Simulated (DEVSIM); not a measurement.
Device: TiN/ZrO2/n-GaAs capacitor, at 300 K.

| layer (left to right) | material | thickness (nm) | Nd (cm⁻³) |
|---|---|---|---|
| 1 | ZrO2 | 14.0 | - |
| 2 | GaAs | 15000 | 1.9e15 |

Metal gate on the left, work function 4.7 eV. Fixed charge at the semiconductor interface 0 cm⁻² (in units of +e); interface traps 3.9e10 cm⁻² eV⁻¹, uniform in energy, neutral level at 0.5 of the gap above the valence band.

The device is made up for the run: typed textbook-type constants, with dimensions and the other settings drawn at random. Values at 300 K.

| parameter | ZrO2 | GaAs |
|---|---|---|
| gap (eV) | 5.7 | 1.424 |
| affinity (eV) | 2.6 | 4.07 |
| permittivity | 25 | 12.9 |
| Nc (cm⁻³) | - | 4.7e17 |
| Nv (cm⁻³) | - | 9e18 |

Simulated with DEVSIM: 1D Poisson equation in equilibrium, Boltzmann statistics, complete ionisation; no quantum confinement or tunnelling. Metal contacts follow the ideal Schottky-Mott rule: no Fermi-level pinning, no interface dipoles.

The interface trap density was swept, all else fixed.

```
interface trap density (cm^-2 eV^-1)  flat-band voltage (V)  minimum of the low-frequency capacitance (μF/cm²)  threshold voltage (band bending 2φF) (V)
------------------------------------  ---------------------  -------------------------------------------------  ----------------------------------------
0                                                      0.49                                             0.0138                                     -0.59
1e10                                                   0.49                                             0.0154                                     -0.59
3.9e10                                                 0.49                                             0.0199                                     -0.59
1e11                                                   0.49                                             0.0294                                     -0.60
3e11                                                   0.50                                             0.0596                                     -0.61
1e12                                                   0.54                                              0.157                                     -0.64
2e12                                                   0.60                                              0.276                                     -0.69
```

From the first row to the last the flat-band voltage goes from 0.49 to 0.60. From the first row to the last the minimum of the low-frequency capacitance goes from 0.0138 to 0.276.
